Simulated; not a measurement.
Base system: KNbO3 in the cubic perovskite structure (space group Pm-3m, No. 221; a = 3.986 Å). Axes: x, y, z lie along the cube axes.

Levels (PAW): PBEsol (420 eV, no SOC); r2SCAN (500 eV, without spin-orbit coupling).

Its gap is 1.53 eV with PBEsol and 1.97 eV with r2SCAN.

Perturbation: a pure shear with ε_yz = ε_zy = 0.0364, atoms relaxed at fixed cell.

With PBEsol the gap becomes 1.36 eV.

Task: If the r2SCAN correction stayed the same, what would the r2SCAN gap be, and what does the r2SCAN run give?

Result: A rigid correction of +0.44 eV gives 1.80 eV. The r2SCAN run gives 1.79 eV, so the two effects roughly add.

Single points use the geometry relaxed with PBEsol. The cells carry an imposed strain or load. No phonon test of stability was made. Many cubic perovskites are stable only at high temperature; tilts and polar distortions were not tested. This is not the structure that KNbO3 has at room temperature and ambient pressure.
